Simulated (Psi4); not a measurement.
Psi4 1.11, B3LYP/def2-svp, scf_type pk: W(F)6 ([F][W]([F])([F])([F])([F])[F]), 7 atoms. The geometry is a generated start, not checked to be a minimum at this level.

```
Item                                                 Value
-------------------------  -------------------------------
task                                                energy
method                                               b3lyp
basis                                             def2-svp
memory                                                7 GB
e_convergence                                        1e-08
d_convergence                                        1e-07
guess                       auto, which took SAD (default)
diis_max_vecs                                 10 (default)
scf_initial_accelerator                    adiis (default)
dft_radial_points                             75 (default)
dft_spherical_points                         302 (default)
effective core potentials  those of the basis set, past Kr
basis functions                                        116
grid points                                         152617
```

```xyz
7

W      0.0006     0.0001    -0.0011
F      1.1211    -0.4605    -1.3804
F     -1.1193     0.4587     1.3784
F     -1.1558     0.7887    -1.1903
F     -0.8884    -1.5941    -0.1905
F      0.8879     1.5945     0.1935
F      1.1540    -0.7874     1.1904
```
Charge 0, spin multiplicity 1.

The reference run uses exact four-centre integrals (scf_type = pk). Single runs; times are not shown.

Settings tried, all else as in the reference:
- scf_type = cd, cholesky_tolerance = 1e-05
- scf_type = dfdirj+link
- scf_type = cd, cholesky_tolerance = 0.01
- scf_type = cd, cholesky_tolerance = 1e-06
- scf_type = mem_df
- scf_type = dfdirj+cosx, cosx_radial_points_final = 75, cosx_spherical_points_final = 302
- scf_type = dfdirj+snlink
- scf_type = cd, cholesky_tolerance = 0.0001 (default)
- scf_type = dfdirj+cosx, cosx_radial_points_final = 25, cosx_spherical_points_final = 50
- scf_type = dfdirj+cosx, cosx_radial_points_final = 50, cosx_spherical_points_final = 194
- scf_type = dfdirj+cosx
- scf_type = cd, cholesky_tolerance = 0.001

Which settings reproduce the reference to 1.0 meV/atom in energy?

Within it: scf_type = mem_df; scf_type = cd, cholesky_tolerance = 1e-06; scf_type = dfdirj+cosx, cosx_radial_points_final = 50, cosx_spherical_points_final = 194; scf_type = dfdirj+cosx, cosx_radial_points_final = 75, cosx_spherical_points_final = 302; scf_type = dfdirj+link; scf_type = dfdirj+snlink; scf_type = dfdirj+cosx. At the edge (between 0.75 and 1.33 times the tolerance): scf_type = cd, cholesky_tolerance = 1e-05. Outside: scf_type = cd, cholesky_tolerance = 0.001; scf_type = cd, cholesky_tolerance = 0.0001 (default); scf_type = dfdirj+cosx, cosx_radial_points_final = 25, cosx_spherical_points_final = 50; scf_type = cd, cholesky_tolerance = 0.01.

```
setting                                                                                   energy against the reference
----------------------------------------------------------------------------------------  ----------------------------
scf_type = mem_df                                                                                 under 0.001 meV/atom
scf_type = cd, cholesky_tolerance = 1e-06                                                               −0.18 meV/atom
scf_type = dfdirj+cosx, cosx_radial_points_final = 50, cosx_spherical_points_final = 194                −0.36 meV/atom
scf_type = dfdirj+cosx, cosx_radial_points_final = 75, cosx_spherical_points_final = 302                −0.48 meV/atom
scf_type = dfdirj+link                                                                                  −0.48 meV/atom
scf_type = dfdirj+snlink                                                                                −0.48 meV/atom
scf_type = dfdirj+cosx                                                                                  +0.59 meV/atom
scf_type = cd, cholesky_tolerance = 1e-05                                                                −1.2 meV/atom
scf_type = cd, cholesky_tolerance = 0.001                                                                −4.7 meV/atom
scf_type = cd, cholesky_tolerance = 0.0001 (default)                                                     −5.1 meV/atom
scf_type = dfdirj+cosx, cosx_radial_points_final = 25, cosx_spherical_points_final = 50                  −7.1 meV/atom
scf_type = cd, cholesky_tolerance = 0.01                                                                  −14 meV/atom
```

Total energies are compared; such shifts often cancel in part in energy differences. The DFDIRJ builders fit J, which adds its shift to that of exchange. MEM_DF fits both J and K: fitting J alone shifts the energy by −0.48 meV/atom (the dfdirj+link row), so its near-zero total here is a cancellation of the two fitting errors and not a measure of the fit's accuracy. Psi4 runs the final COSX grid once, on the density of the start grid. No test of the SCF solution's stability was run. Also tried and not ranked: scf_type = direct (same energy as a listed run). The tolerance is a choice made for this comparison.
